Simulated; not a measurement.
Step 11 of a relaxation of a melt-quenched model of amorphous Al48O74H2 on fcc Al (001). It is a model cell: composition and starting density were chosen by hand.

```xyz
188
Lattice="11.4324 0.0000 0.0000 0.0000 11.4324 0.0000 0.0000 0.0000 19.9707" Properties=species:S:1:pos:R:3 pbc="T T T"
Al     1.3481     1.1868     0.9183
Al     1.7127     4.0372     0.5883
Al     1.8669     6.7602     0.1762
Al     1.5258     9.8639     0.9214
Al     3.7705     2.2867    19.7014
Al     4.4057     4.8348     0.4132
Al     4.1202     8.1422     0.8690
Al     3.4813    10.2586    18.9377
Al     6.6401     1.2190     0.0678
Al     7.5495     3.9132     0.3869
Al     7.3441     7.7683     0.7677
Al     7.4627    10.4747    18.8638
Al     9.2943     1.6867    19.8347
Al    10.3409     4.0753     0.5901
Al    10.2309     6.9255    -0.0564
Al    10.2422    10.1063     0.2318
Al     0.4101    11.0772     3.0945
Al     0.2919     2.7506     2.8126
Al     0.2714     5.5357     2.4089
Al    11.4431     8.1709     2.1231
Al     3.7509    11.4116     1.3450
Al     3.1961     2.8177     2.4957
Al     3.1717     5.8672     2.5047
Al     3.1147     9.2744     3.0975
Al     6.2294    -0.0223     2.4421
Al     5.9882     2.8477     2.2909
Al     6.0341     5.8191     2.2980
Al     5.8780     8.6887     2.7787
Al     9.1290     0.1911     2.2003
Al     8.8974     2.8204     2.6888
Al     8.8441     5.7247     2.4136
Al     8.9260     8.8664     2.4571
Al     1.8526     1.4188     4.7008
Al     1.9322     4.3111     4.4542
Al     1.6019     7.2909     4.2020
Al     1.6907    10.0312     5.3320
Al     4.6751     1.4529     4.3086
Al     4.6328     4.4498     4.3606
Al     4.4507     7.2636     4.7392
Al     5.0430    10.2609     4.7486
Al     7.4407     1.3877     4.4873
Al     7.4405     4.4791     4.4183
Al     7.3869     7.2138     4.4965
Al     7.7078    10.1427     4.4231
Al    10.3756     1.2746     4.7256
Al    10.2608     4.3951     4.5203
Al    10.1953     7.1394     4.3601
Al    10.3879     9.8183     5.0705
Al    11.0914    10.3465     7.5745
Al     0.3933     2.9454     6.5184
Al     0.5686     5.7454     6.2188
Al    10.7125     7.8131     7.0374
Al     3.5796    11.1294     6.8281
Al     3.4294     2.5857     6.4818
Al     3.5387     5.4032     6.7185
Al     2.3256     7.7958     6.8197
Al     6.4144    10.8118     7.2306
Al     6.0750     2.9849     6.1429
Al     6.2765     5.7753     6.6183
Al     5.4446     8.3697     7.0703
Al     8.8467     0.1593     6.6100
Al     8.8679     3.0098     6.2577
Al     9.0975     5.7196     7.6953
Al     8.1823     8.6945     6.6416
Al     5.3046     1.9503     8.5513
Al     5.4125     4.1814    10.7871
Al     2.7433     5.8286    10.4925
Al     9.3015    11.4975     9.9972
Al     1.3312     4.5486    12.8858
Al    10.9396     5.1672    10.3945
Al     0.9576     8.6135    18.0434
Al    11.2634     9.8010    12.3084
Al     6.8165     8.3171    16.6957
Al     2.2117     3.5247     9.2465
Al     5.2517    10.4882    16.2689
Al     9.8292     2.0262    16.3900
Al     4.4900     7.2496    17.8429
Al     0.4032     1.9635    18.6413
Al     8.8715    10.4969    14.6817
Al     8.2012     3.2881     9.4023
Al     6.3762     9.0934    13.7208
Al     7.3635     1.2248    15.3476
Al     7.7320     6.2820    14.8182
Al     2.3636     7.9220    11.9969
Al     6.3658     3.6828    13.1450
Al    10.6065     5.2687    15.3704
Al     6.7383     0.7982    10.4853
Al    11.3380     4.4665    17.8223
Al     7.1450     3.8472    17.0374
Al     1.9495     6.2433    16.5181
Al     4.0111     8.9425     9.3964
Al     6.7558     6.9746     9.6190
Al     1.0630     8.9413    15.0111
Al     3.4074    10.5019    13.7540
Al    10.7611     6.8289    13.2289
Al     1.3842     9.4540     9.5434
Al     3.4288     0.5970    10.8563
Al     4.8035     1.7709    17.1327
Al     9.9997     7.8208    10.0716
Al     2.2658    -0.0837    16.6458
Al     3.9756     7.4888    14.9117
Al    10.5037     0.7442    13.8888
Al     4.0363     4.5389    17.2374
Al     7.8612     6.2713    18.0286
Al    10.3705     2.6470    11.3732
Al     7.9714     9.2440    11.4874
Al     9.7750     9.0129    17.2455
Al     0.7695     1.2158     9.3711
Al     5.6334     6.6315    12.5804
Al     2.1263     2.7002    16.5092
Al     7.8370     1.4772    12.8710
Al     3.3842     2.0968    13.8045
O      5.3582     1.7393    18.8731
O      7.6866    10.6789    10.4914
O      7.3434     6.0074     8.2189
O      0.7644     2.6540     8.3234
O      9.4666     6.3401    14.4022
O      3.6532     4.3183    10.2991
O      0.2391     5.4472    13.9510
O     10.6302     6.7041    11.4799
O      4.6676    10.0212     7.8698
O      6.8927     7.8660    14.9520
O      2.0715     6.0764    12.1702
O      3.2071     1.5715    15.5438
O      1.9291    10.0858    17.9316
O      0.3446    11.3408    12.9266
O      3.1393     3.8844     7.7342
O      0.2113     3.8886    11.6515
O      7.7830     5.3459    16.3155
O      2.0460     7.1742    18.1160
O      8.4335     6.9753    19.5688
O      2.1335     7.5232    15.2687
O      9.2216    10.1354    18.6118
O     10.7946     8.1855    18.7122
O      8.0032     9.6389    13.2561
O      6.2627     7.0750    17.8183
O      2.1518    10.4309    15.1031
O     11.6046     5.9184    16.6826
O     10.3759     3.7851    16.2930
O      2.3431     4.4591    16.4315
O      4.7146     8.6200    16.2982
O      9.8894     9.5648    11.1390
O      4.9634     1.3505    10.3772
O     10.0908     6.2022     9.1367
O      3.3844     7.5110    10.5897
O     11.4476     8.4601    13.5911
O      7.4184     4.5557    18.6526
O      6.3684     3.3699     9.4628
O      1.1706     1.2834    17.0702
O     10.7943     1.1474    10.4451
O      3.4115     0.5847    12.7498
O     11.4699     8.9696    16.4656
O      9.6956    11.2761     8.2656
O      2.4789     8.5612     8.4698
O      1.0803     8.9663    11.2413
O     10.1096     1.6013    18.1488
O     11.1363     8.7053     8.8334
O      4.2660     5.5458    18.7143
O      3.0550     8.8721    13.2571
O      8.9081     3.8562     7.8694
O      2.2252     1.8125    10.2231
O      1.2927     5.1167     9.6709
O      5.1275    10.2507    14.3685
O      6.7882     5.4909    13.5425
O      3.7322     1.2593     7.7696
O      9.4916     3.9509    10.4823
O     10.3168     5.2683    19.0703
O      5.9462     5.9427    10.8702
O      0.9139    11.0002     8.7719
O      3.9808     6.2297    16.3519
O      4.2605     8.6052    19.0462
O      5.8161     0.7970    16.0467
O      3.3767     2.7427    17.8530
O      6.4616     0.5952     8.5300
O      6.6629     9.9829    17.2906
O      3.9744    11.2566    17.3606
O      5.4910     8.0216     8.9604
O      8.1825     7.8549    10.3141
O      3.2140    10.3345    10.2949
O      6.2470     8.3166    12.1291
O      8.5517     7.7370    17.0164
O      9.6371     2.0350    12.8325
O      2.1197     3.2716    13.7199
O      8.3421     1.6346    10.0470
O      5.4332     3.5341    16.6675
O      8.0164     2.4030    16.5383
H      4.8840     2.8155    13.8344
H      6.8649     9.1207    19.7275
```

The numbers are results of PBE, scalar-relativistic without spin-orbit coupling (plane waves to 420 eV, PAW), not measurements. Sampling: a 2×2×1 Γ-centred mesh; Fermi-Dirac width 0.1 eV; no spin polarisation.

Problem. Predict the force on each atom.

Solution. 
| atom | Fx | Fy | Fz |
|---|---|---|---|
| Al1 | 0.00 | -0.03 | 0.02 |
| Al2 | 0.02 | 0.02 | 0.02 |
| Al3 | -0.01 | -0.01 | -0.01 |
| Al4 | -0.02 | 0.02 | 0.04 |
| Al5 | 0.01 | 0.02 | 0.00 |
| Al6 | -0.02 | 0.00 | 0.02 |
| Al7 | 0.02 | 0.00 | 0.01 |
| Al8 | 0.00 | 0.02 | -0.08 |
| Al9 | 0.03 | -0.03 | 0.02 |
| Al10 | -0.04 | 0.01 | 0.01 |
| Al11 | -0.19 | 0.09 | -0.12 |
| Al12 | 0.03 | 0.03 | 0.08 |
| Al13 | 0.13 | -0.04 | -0.02 |
| Al14 | -0.03 | 0.02 | -0.01 |
| Al15 | -0.05 | -0.04 | -0.07 |
| Al16 | 0.00 | 0.04 | 0.00 |
| Al17 | -0.03 | -0.03 | -0.03 |
| Al18 | -0.03 | -0.09 | -0.04 |
| Al19 | 0.01 | 0.03 | 0.06 |
| Al20 | 0.02 | -0.04 | 0.04 |
| Al21 | -0.01 | -0.02 | 0.03 |
| Al22 | -0.02 | -0.03 | 0.01 |
| Al23 | 0.00 | 0.01 | 0.00 |
| Al24 | -0.08 | 0.07 | 0.03 |
| Al25 | -0.03 | -0.03 | -0.03 |
| Al26 | 0.01 | 0.02 | 0.00 |
| Al27 | 0.00 | -0.01 | 0.02 |
| Al28 | 0.07 | -0.03 | 0.01 |
| Al29 | -0.02 | -0.03 | 0.04 |
| Al30 | 0.02 | -0.01 | 0.02 |
| Al31 | 0.02 | 0.00 | 0.01 |
| Al32 | 0.09 | 0.02 | 0.11 |
| Al33 | 0.02 | -0.01 | 0.01 |
| Al34 | -0.02 | -0.05 | -0.07 |
| Al35 | 0.04 | -0.02 | -0.04 |
| Al36 | -0.01 | 0.01 | -0.02 |
| Al37 | -0.02 | 0.00 | -0.01 |
| Al38 | -0.01 | 0.02 | 0.00 |
| Al39 | -0.03 | 0.03 | -0.04 |
| Al40 | -0.01 | 0.00 | 0.07 |
| Al41 | -0.02 | 0.04 | -0.02 |
| Al42 | -0.01 | 0.02 | -0.02 |
| Al43 | -0.01 | 0.02 | 0.04 |
| Al44 | 0.03 | 0.02 | 0.01 |
| Al45 | -0.02 | 0.08 | -0.03 |
| Al46 | 0.02 | 0.00 | -0.01 |
| Al47 | 0.00 | 0.05 | 0.00 |
| Al48 | -0.02 | -0.02 | -0.03 |
| Al49 | 0.04 | 0.05 | 0.26 |
| Al50 | -0.01 | -0.02 | 0.01 |
| Al51 | -0.02 | 0.02 | -0.01 |
| Al52 | 0.03 | -0.02 | -0.03 |
| Al53 | -0.01 | 0.05 | -0.06 |
| Al54 | 0.03 | -0.03 | 0.06 |
| Al55 | 0.02 | 0.03 | 0.02 |
| Al56 | 0.02 | -0.01 | 0.04 |
| Al57 | -0.09 | 0.03 | -0.02 |
| Al58 | 0.00 | 0.01 | -0.02 |
| Al59 | 0.04 | -0.02 | 0.02 |
| Al60 | 0.01 | -0.05 | 0.07 |
| Al61 | 0.05 | -0.05 | -0.05 |
| Al62 | -0.02 | -0.10 | 0.05 |
| Al63 | -0.02 | -0.04 | 0.00 |
| Al64 | -0.03 | 0.00 | -0.04 |
| Al65 | 0.03 | 0.01 | -0.07 |
| Al66 | 0.07 | -0.07 | 0.00 |
| Al67 | -0.14 | 0.10 | -0.06 |
| Al68 | -0.10 | 0.32 | -0.15 |
| Al69 | -0.15 | -0.05 | 0.04 |
| Al70 | 0.02 | -0.01 | -0.03 |
| Al71 | -0.13 | 0.00 | -0.05 |
| Al72 | 0.05 | 0.09 | 0.00 |
| Al73 | 0.21 | 0.04 | 0.08 |
| Al74 | -0.01 | -0.01 | -0.02 |
| Al75 | -0.02 | -0.06 | -0.07 |
| Al76 | 0.03 | 0.03 | -0.06 |
| Al77 | -0.11 | 0.09 | 0.04 |
| Al78 | 0.01 | 0.06 | -0.01 |
| Al79 | -0.04 | 0.07 | 0.00 |
| Al80 | -0.13 | -0.07 | 0.09 |
| Al81 | -0.04 | 0.08 | 0.02 |
| Al82 | 0.04 | -0.06 | -0.03 |
| Al83 | 0.14 | -0.12 | 0.01 |
| Al84 | 0.01 | -0.02 | -0.02 |
| Al85 | -0.02 | -0.09 | 0.03 |
| Al86 | 0.00 | -0.12 | -0.06 |
| Al87 | -0.04 | -0.11 | 0.00 |
| Al88 | -0.05 | -0.02 | 0.02 |
| Al89 | -0.05 | -0.04 | -0.07 |
| Al90 | 0.09 | -0.12 | 0.09 |
| Al91 | -0.01 | -0.03 | 0.00 |
| Al92 | -0.02 | -0.05 | 0.11 |
| Al93 | 0.08 | -0.02 | -0.01 |
| Al94 | 0.01 | 0.03 | -0.06 |
| Al95 | 0.02 | -0.04 | -0.03 |
| Al96 | 0.01 | 0.00 | 0.03 |
| Al97 | 0.09 | 0.17 | 0.15 |
| Al98 | -0.04 | -0.01 | -0.06 |
| Al99 | 0.06 | -0.03 | 0.06 |
| Al100 | -0.10 | 0.03 | -0.11 |
| Al101 | 0.02 | -0.07 | 0.09 |
| Al102 | 0.00 | 0.04 | 0.01 |
| Al103 | -0.01 | 0.02 | -0.13 |
| Al104 | -0.16 | -0.07 | -0.19 |
| Al105 | -0.24 | 0.09 | 0.06 |
| Al106 | -0.13 | -0.10 | 0.02 |
| Al107 | 0.04 | -0.09 | 0.03 |
| Al108 | 0.00 | 0.05 | 0.06 |
| Al109 | 0.08 | -0.04 | -0.06 |
| Al110 | -0.20 | 0.03 | 0.25 |
| Al111 | -0.02 | 0.08 | 0.16 |
| Al112 | -0.04 | 0.07 | 0.26 |
| O113 | 0.01 | 0.02 | -0.06 |
| O114 | 0.23 | -0.04 | -0.06 |
| O115 | -0.04 | 0.05 | -0.02 |
| O116 | -0.02 | 0.01 | -0.04 |
| O117 | -0.07 | 0.11 | 0.04 |
| O118 | 0.03 | 0.08 | 0.06 |
| O119 | -0.01 | 0.02 | 0.07 |
| O120 | -0.04 | -0.04 | -0.01 |
| O121 | -0.05 | 0.01 | 0.02 |
| O122 | -0.01 | -0.05 | -0.06 |
| O123 | 0.02 | 0.08 | 0.01 |
| O124 | -0.06 | 0.16 | -0.11 |
| O125 | 0.10 | 0.01 | 0.02 |
| O126 | -0.09 | -0.04 | 0.03 |
| O127 | -0.01 | -0.01 | 0.04 |
| O128 | 0.05 | 0.05 | -0.01 |
| O129 | 0.02 | 0.00 | -0.02 |
| O130 | 0.06 | -0.03 | -0.03 |
| O131 | 0.18 | 0.01 | 0.03 |
| O132 | -0.08 | -0.01 | 0.00 |
| O133 | 0.00 | -0.01 | -0.05 |
| O134 | -0.08 | -0.05 | -0.08 |
| O135 | -0.02 | -0.01 | 0.04 |
| O136 | -0.02 | 0.04 | 0.04 |
| O137 | 0.06 | 0.00 | 0.09 |
| O138 | -0.05 | 0.05 | 0.02 |
| O139 | -0.02 | 0.05 | 0.03 |
| O140 | 0.13 | 0.02 | -0.22 |
| O141 | -0.01 | 0.05 | 0.05 |
| O142 | 0.01 | -0.12 | 0.06 |
| O143 | -0.01 | -0.09 | -0.12 |
| O144 | 0.03 | 0.05 | 0.02 |
| O145 | 0.07 | -0.01 | 0.02 |
| O146 | -0.02 | -0.01 | -0.01 |
| O147 | 0.04 | 0.06 | 0.02 |
| O148 | 0.02 | -0.01 | -0.02 |
| O149 | 0.08 | -0.20 | 0.00 |
| O150 | 0.03 | -0.03 | 0.02 |
| O151 | -0.06 | -0.11 | -0.01 |
| O152 | 0.04 | 0.03 | -0.01 |
| O153 | -0.02 | -0.09 | 0.09 |
| O154 | -0.09 | 0.03 | -0.06 |
| O155 | 0.00 | -0.02 | -0.02 |
| O156 | -0.07 | 0.01 | -0.04 |
| O157 | -0.06 | 0.05 | -0.08 |
| O158 | 0.07 | -0.06 | -0.07 |
| O159 | -0.04 | 0.00 | -0.01 |
| O160 | 0.05 | 0.12 | -0.01 |
| O161 | 0.06 | -0.01 | -0.01 |
| O162 | -0.01 | -0.03 | 0.01 |
| O163 | 0.02 | -0.02 | 0.02 |
| O164 | -0.15 | 0.06 | 0.00 |
| O165 | 0.02 | -0.02 | -0.05 |
| O166 | 0.05 | -0.01 | -0.03 |
| O167 | 0.12 | 0.05 | -0.02 |
| O168 | 0.01 | 0.05 | -0.09 |
| O169 | 0.02 | 0.02 | -0.11 |
| O170 | -0.05 | -0.04 | 0.04 |
| O171 | 0.04 | -0.03 | 0.03 |
| O172 | -0.02 | 0.03 | 0.02 |
| O173 | 0.08 | -0.05 | 0.14 |
| O174 | 0.04 | 0.11 | 0.21 |
| O175 | -0.05 | -0.02 | -0.08 |
| O176 | 0.00 | 0.00 | 0.04 |
| O177 | 0.04 | -0.09 | -0.02 |
| O178 | 0.01 | -0.01 | -0.05 |
| O179 | 0.03 | -0.05 | -0.03 |
| O180 | 0.03 | 0.04 | 0.05 |
| O181 | -0.02 | 0.07 | -0.01 |
| O182 | 0.13 | -0.11 | 0.01 |
| O183 | 0.24 | -0.04 | -0.31 |
| O184 | -0.07 | 0.05 | -0.21 |
| O185 | -0.01 | 0.08 | 0.06 |
| O186 | 0.06 | 0.02 | 0.07 |
| H187 | 0.03 | -0.03 | -0.03 |
| H188 | 0.05 | -0.08 | 0.08 |
(forces in eV/Å)
